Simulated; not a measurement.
DFT, PBE, plane waves, the program's default PAW files: Cu(100) slab of 8 layers, 1x1, atoms displaced (Cu8), unrelaxed, 8 atoms. Basis and mesh were picked for this test and aren't claimed converged.

```json
{
 "cell": "2.56, 2.56, 22.65 Å; 90, 90, 90°",
 "distance_to_the_nearest_atom": "2.49 to 2.54 Å",
 "task": "single point",
 "k mesh": "10×10×1",
 "hamiltonian.xc": "pbe",
 "kind_of_files": "paw",
 "scf.occupations.method": "gaussian",
 "scf.occupations.width": "0.1 eV",
 "scf.initial_density.chi_scale": "0.1",
 "output.forces": "true",
 "binding of workers (--pin)": "off",
 "k-point pools (--kpoint-pools)": "1",
 "memory maximum (--max-ram)": "8GiB",
 "accuracy": "medium (default)",
 "basis.precision": "auto (default)",
 "basis.xc_grid": "2 (default)",
 "scf.eigensolver.kind": "auto (default)",
 "scf.convergence.dr2_threshold": "1e-07 (default)",
 "scf.lower_state_search": "light (default)",
 "k-points after symmetry": "52",
 "bands_at_the_start": "85",
 "electrons": "152",
 "plane waves at Γ": "2911",
 "cutoff (eV)": "420",
 "FFT grid": "18×18×160",
 "symmetry_operations": "1"
}
```

One run each.

All on 4 threads. Base settings, kept where nothing else is said: scf.mixing.algorithm = auto (default), scf.mixing.preconditioner = auto (default), scf.algorithm = auto (default) (scf.mixing.beta, scf.mixing.ndim, scf.mixing.q_tf not set). The settings tried:…
- scf.mixing.preconditioner = none
- scf.mixing.algorithm = broyden, scf.mixing.beta = 0.1
- scf.mixing.algorithm = anderson, scf.mixing.ndim = 16
- scf.mixing.preconditioner = kerker
- scf.mixing.algorithm = msr1
- scf.mixing.algorithm = broyden, scf.mixing.preconditioner = none
- scf.mixing.algorithm = broyden, scf.mixing.preconditioner = kerker
- scf.mixing.algorithm = broyden, scf.mixing.beta = 1
- the base settings
- scf.mixing.algorithm = broyden, scf.mixing.preconditioner = kerker, scf.mixing.q_tf = 1.5 1/Å
- scf.mixing.algorithm = broyden, scf.mixing.beta = 0.7
- scf.mixing.ndim = 16
- scf.mixing.preconditioner = kerker_dos
- scf.mixing.algorithm = anderson, scf.mixing.ndim = 1
- scf.algorithm = direct_min
- scf.mixing.algorithm = broyden, scf.mixing.beta = 0.3
- scf.mixing.ndim = 4
- scf.mixing.algorithm = anderson
- scf.mixing.algorithm = broyden, scf.mixing.preconditioner = kerker, scf.mixing.q_tf = 0.5 1/Å
- scf.mixing.algorithm = broyden
- scf.mixing.preconditioner = local_kerker
- scf.mixing.algorithm = anderson, scf.mixing.ndim = 4
- scf.mixing.preconditioner = ldos

Task: Predict which of these converge in the fewest SCF iterations.

Result: Fewest SCF iterations: scf.algorithm = direct_min (10). Most among those that reach the base run's result: scf.mixing.algorithm = broyden, scf.mixing.preconditioner = kerker (40). No count from: scf.mixing.algorithm = anderson, scf.mixing.ndim = 1 (unfinished when stopped at the time that we allowed, after 16 SCF iterations). All the others converged. In the base run the program took: scf.mixing.algorithm MSR1, scf.mixing.preconditioner LDOS, scf.eigensolver.kind band_cg, --slots 4.

```csv
setting,SCF iterations,applications of H to a band,end
scf.algorithm = direct_min,10,644433,converged
the base settings,14,122113,converged
scf.mixing.algorithm = msr1,14,122113,converged
scf.mixing.preconditioner = ldos,14,122113,converged
scf.mixing.ndim = 16,14,120034,converged
"scf.mixing.algorithm = anderson, scf.mixing.ndim = 16",15,143486,converged
scf.mixing.algorithm = broyden,17,152438,converged
scf.mixing.algorithm = anderson,17,154117,converged
"scf.mixing.algorithm = broyden, scf.mixing.beta = 0.7",17,149623,converged
"scf.mixing.algorithm = broyden, scf.mixing.beta = 1",17,152438,converged
scf.mixing.ndim = 4,17,134037,converged
"scf.mixing.algorithm = broyden, scf.mixing.preconditioner = kerker, scf.mixing.q_tf = 0.5 1/Å",21,150787,converged
"scf.mixing.algorithm = broyden, scf.mixing.preconditioner = none",23,171070,converged
scf.mixing.preconditioner = none,24,159796,converged
"scf.mixing.algorithm = broyden, scf.mixing.beta = 0.1",24,181071,converged
"scf.mixing.algorithm = broyden, scf.mixing.beta = 0.3",24,160743,converged
"scf.mixing.algorithm = anderson, scf.mixing.ndim = 4",24,221803,converged
scf.mixing.preconditioner = local_kerker,25,168373,converged
"scf.mixing.algorithm = broyden, scf.mixing.preconditioner = kerker, scf.mixing.q_tf = 1.5 1/Å",27,202109,converged
scf.mixing.preconditioner = kerker_dos,33,231940,converged
scf.mixing.preconditioner = kerker,34,234301,converged
"scf.mixing.algorithm = broyden, scf.mixing.preconditioner = kerker",40,282608,converged
```

An iteration's cost differs between solvers, so these counts don't give the time.

Keys are those of the program.
